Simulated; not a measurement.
Step 6 of the relaxation of Zn interstitial in tetragonal ZrO2, charge +2: positions (Å) and forces (eV/Å). Level of theory: PBE, PAW (plane waves to 420 eV). 2×2×2 shifted k-points, no spin polarisation. The relaxation began from host sites, with small random moves. Other starts of this defect can end lower.

```
97
Lattice="7.2421 7.2421 0.0000 -7.2421 7.2421 0.0000 0.0000 0.0000 10.5658" Properties=species:S:1:pos:R:3:forces:R:3 pbc="T T T"
Zr    -0.0275    -0.0138    -0.3448   -0.0174    0.0237   -0.0467
Zr    -1.9848     1.9058     2.6446    0.0482    0.0172    0.0608
Zr     2.0238     1.9171     2.7397    0.0138    0.0407    0.0608
Zr    -0.0093     3.5746     0.0310   -0.0168    0.0857    0.0355
O     -0.0098     1.7212     0.8801    0.0129   -0.0566   -0.0478
O     -0.0178     1.6489     3.5145   -0.0386    0.1060   -0.0822
O     -1.8144     3.6425     1.5949    0.0456   -0.0118   -0.0273
O     -1.8083     3.5063     4.2432   -0.0181   -0.0119   -0.0273
O      1.8021     3.6342     1.6333   -0.0344    0.0083   -0.0444
O      1.7923     3.4845     4.2984    0.0150   -0.0395   -0.0203
O     -0.0068     5.4307     1.0589    0.0099   -0.0364   -0.0031
O     -0.0063     5.3532     3.7131    0.0193    0.0267   -0.0117
Zr    -0.0035    -0.0075     5.3006    0.0411    0.0713    0.2742
Zr    -1.8491     1.8197     7.8612   -0.0811    0.0188   -0.0018
Zr     1.8488     1.8004     7.9061    0.0681    0.0636    0.0016
Zr    -0.0142     3.6421     5.3048   -0.0079   -0.0980   -0.0164
O     -0.0431     1.8360     6.2443    0.0030    0.0340   -0.0261
O     -0.0115     1.7153     8.8381    0.0039    0.0258   -0.0415
O     -1.8608     3.6472     6.8703    0.0129   -0.0015   -0.0286
O     -1.7755     3.5796     9.5158    0.0131    0.0093   -0.0206
O      1.8316     3.6272     6.9107   -0.0048    0.0051   -0.0169
O      1.7660     3.5960     9.5569    0.0131    0.0057   -0.0332
O     -0.0017     5.4106     6.3460   -0.0002    0.0701    0.0455
O     -0.0163     5.4823     8.9832    0.0059   -0.0257    0.0099
Zr    -3.6220     3.6041    -0.0809   -0.0259   -0.0085    0.0202
Zr    -5.2757     5.2881     2.6119   -0.0707   -0.0012    0.0199
Zr    -1.7642     5.4388     2.6447   -0.0272    0.0339   -0.0445
Zr    -3.6283     7.2610     0.0645   -0.0913   -0.0087    0.0134
O     -3.6672     5.4043     1.0220    0.0330   -0.0090    0.0235
O     -3.5499     5.3894     3.6883    0.0001   -0.0007    0.0508
O     -5.2856     7.2725     1.7443    0.1166   -0.0151    0.0423
O     -5.3476     7.3877     4.3416   -0.0040   -0.0168   -0.0083
O     -1.8356     7.2311     1.6151    0.0568   -0.0206    0.0190
O     -1.7745     7.2255     4.2520   -0.0182   -0.0137    0.0132
O     -3.5972     9.0901     1.0923    0.0224    0.0616    0.0053
O     -3.4606     9.1713     3.7495   -0.0091    0.0215    0.0468
Zr    -3.6320     3.6253     5.3031   -0.0085   -0.0060   -0.0450
Zr    -5.4067     5.4146     7.8820    0.0638   -0.0138    0.0010
Zr    -1.8133     5.4214     7.9491    0.0038    0.0196    0.0054
Zr    -3.5895     7.2479     5.3120    0.0446   -0.0050    0.0105
O     -3.6613     5.4454     6.3153   -0.0225    0.0071    0.0505
O     -3.6126     5.3469     8.9498   -0.0233    0.0006    0.0119
O     -5.4965     7.2392     6.9119    0.0333   -0.0068   -0.0162
O     -5.3560     7.2451     9.4985   -0.0003   -0.0165   -0.0006
O     -1.7951     7.2329     6.9243   -0.0365    0.0016   -0.0119
O     -1.8612     7.2445     9.5671    0.0890   -0.0156   -0.0517
O     -3.6311     9.0318     6.3710   -0.0228   -0.0222    0.0492
O     -3.6157     9.1182     9.0047   -0.0238   -0.0175    0.0313
Zr     3.6094     3.6382    -0.0300   -0.0339   -0.0184    0.0024
Zr     1.7440     5.4457     2.6313   -0.0228    0.0112   -0.0615
Zr     5.2557     5.3699     2.7420   -0.0190   -0.0352   -0.0393
Zr     3.5852     7.2256     0.0172    0.1442   -0.0015    0.0612
O      3.6468     5.4309     1.0793   -0.0331   -0.0377    0.0240
O      3.4910     5.3773     3.7311    0.0156   -0.0172    0.0767
O      1.8157     7.2374     1.6015   -0.0435    0.0006    0.0376
O      1.7521     7.2459     4.2479    0.0212    0.0277    0.0038
O      5.4276     7.2218     1.6790   -0.1627   -0.0498   -0.0232
O      5.3411     7.1995     4.2993    0.0292    0.0387   -0.0654
O      3.6829     9.0349     1.0243   -0.0281    0.0202    0.0171
O      3.5167     9.0914     3.6884    0.0158    0.0215    0.0490
Zr     3.6317     3.6153     5.3576    0.0255    0.0167   -0.0690
Zr     1.7857     5.4226     7.9507   -0.0175    0.0132   -0.0171
Zr     5.3721     5.4326     7.8936   -0.0610   -0.0529   -0.0022
Zr     3.5807     7.2354     5.3067   -0.0712   -0.0229    0.0399
O      3.6275     5.4434     6.3562    0.0150    0.0332    0.0407
O      3.5817     5.3654     8.9863    0.0340    0.0097    0.0314
O      1.7847     7.2345     6.9133    0.0323   -0.0086    0.0148
O      1.8197     7.2424     9.5509   -0.0610    0.0035   -0.0300
O      5.4611     7.2362     6.8842   -0.0398    0.0073   -0.0215
O      5.3322     7.2137     9.4667   -0.0235    0.0176   -0.0303
O      3.6274     9.0414     6.3091    0.0177   -0.0128    0.0425
O      3.5961     9.1030     8.9444    0.0311    0.0043    0.0237
Zr    -0.0213     7.2282    -0.0245   -0.0179    0.0046   -0.0166
Zr    -1.7428     9.0424     2.6052   -0.0044   -0.0160   -0.0417
Zr     1.7379     9.0130     2.6465   -0.0127   -0.0560   -0.0175
Zr     0.0031    10.8909     0.0247   -0.0251   -0.0390    0.0438
O     -0.0192     9.0339     1.0586    0.0044    0.0382    0.0003
O     -0.0141     9.1256     3.7219    0.0016   -0.0260   -0.0079
O     -1.7442    10.8893     1.6557    0.0816    0.0053   -0.0461
O     -1.7682    11.0746     4.3200   -0.0210    0.0206    0.0028
O      1.8274    10.7875     1.5803   -0.0113    0.0243   -0.0135
O      1.7768    10.9822     4.2322    0.0124    0.0274   -0.0101
O      0.1585    12.7509     0.8877    0.0256    0.0357   -0.0097
O      0.0409    12.9316     3.5278    0.0524   -0.1596   -0.1257
Zr    -0.0113     7.2299     5.3451   -0.0092    0.0013    0.0027
Zr    -1.8223     9.0393     7.9719    0.0150   -0.0108   -0.0104
Zr     1.7852     9.0477     7.9471   -0.0172   -0.0178   -0.0142
Zr     0.0145    10.8162     5.3359   -0.0246    0.1306   -0.0545
O     -0.0078     9.0475     6.3551   -0.0074   -0.1017    0.0598
O     -0.0141     9.0087     8.9879    0.0033    0.0126    0.0187
O     -1.8449    10.8344     6.9255    0.0016   -0.0001   -0.0353
O     -1.7886    10.8992     9.5725    0.0077   -0.0048   -0.0249
O      1.8214    10.8348     6.8692    0.0003   -0.0112   -0.0158
O      1.7698    10.8723     9.5110    0.0082   -0.0023   -0.0157
O      0.0028    12.6466     6.2469    0.0168   -0.0367   -0.0077
O     -0.0127    12.7460     8.8447   -0.0118   -0.0509   -0.0495
Zn     0.0561     0.0398     2.3481   -0.0187   -0.0148    0.0551
```

The cell's energy here lies 0.076 eV above the relaxed end, reached after 10 steps.
